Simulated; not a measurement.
How far PBE and r2SCAN part for BaHCl, pressure 75 GPa

Consider BaHCl (space group P4/nmm, No. 129; a = 4.418 Å, c = 7.267 Å).

(Cell as relaxed with PBE.)

Levels (PAW): PBE (420 eV, scalar-relativistic without spin-orbit coupling); r2SCAN (500 eV, no SOC).

Each level relaxes its own structure.

```csv
base,PBE,r2SCAN
volume per atom,23.64 Å³,23.35 Å³
lattice parameter a,8.349 bohr,8.315 bohr
band gap,3.46 eV,3.79 eV
```

Perturbation: a hydrostatic pressure of 75 GPa.

```json
[
 {"quantity": "volume per atom", "PBE": "12.70 Å³", "r2SCAN": "12.84 Å³"},
 {"quantity": "band gap", "PBE": "zero", "r2SCAN": "0.48 eV"},
 {"quantity": "c/a ratio", "PBE": "1.481", "r2SCAN": "1.487"}
]
```

PBE's volume per atom lies 0.14 Å³ below r2SCAN's (1.1 %); they disagree on the band gap; PBE's c/a ratio lies 0.006 below r2SCAN's. Neither level is exact; r2SCAN is the comparison here, not a measurement.

Load acts through the strain it causes; cell and atoms are relaxed under it. Stability against distortions was not tested. No other phases were tried under pressure. The final runs are not spin-polarised. Gaps under 0.05 eV, about the width of the smearing, are given as zero. A zero or small gap of BaHCl under pressure 75 GPa can be the functional's error rather than a property of the material.
